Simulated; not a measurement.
## CsI: thickness series

Base system: CsI in the CsCl type structure (space group Pm-3m, No. 221).

```xyz
2
Lattice="4.6669 0.0000 0.0000 0.0000 4.6669 0.0000 0.0000 0.0000 4.6669" Properties=species:S:1:pos:R:3 pbc="T T T"
Cs     0.0000     0.0000     0.0000
I      2.3335     2.3335     2.3335
```

Cartesian axes are those of the cell as printed.

Free-standing slabs (2 atom(s) a layer) normal to [110] with 15 Å of vacuum; in-plane cell held at bulk.

Method: PBE, no spin-orbit coupling.

Notes on the quantities. layer's space group: with vacuum; excess energy per area of both faces: slab less bulk energy over the cell's area: twice a surface energy.

| change | layer's space group | excess energy per area of both faces | band gap | shortest interatomic distance |
|---|---|---|---|---|
| base | – | – | 3.69 eV | 4.042 Å |
| 1 layer | Pmmm (No. 47) | – | 2.70 eV | 4.042 Å |
| 2 layers | Pmma (No. 51) | ? | ? | ? |
| 3 layers | Pmmm (No. 47) | 0.21 J/m² | 3.28 eV | 3.968 Å |
| 4 layers | Pmma (No. 51) | 0.21 J/m² | 3.36 eV | 3.963 Å |
| 5 layers | Pmmm (No. 47) | 0.21 J/m² | 3.36 eV | 3.966 Å |
| 6 layers | Pmma (No. 51) | 0.21 J/m² | 3.37 eV | 3.962 Å |
| 7 layers | Pmmm (No. 47) | 0.21 J/m² | 3.38 eV | 3.962 Å |

Question: Fill in the withheld entries from the trend.

Answer: 
- 2 layers, excess energy per area of both faces: 0.20 J/m²
- 2 layers, band gap: 3.44 eV
- 2 layers, shortest interatomic distance: 3.927 Å

The excess energy carries the mismatch between the slab's and the bulk's meshes. With I present, leaving out spin-orbit coupling can change the band edges. Stability against distortions was not tested.
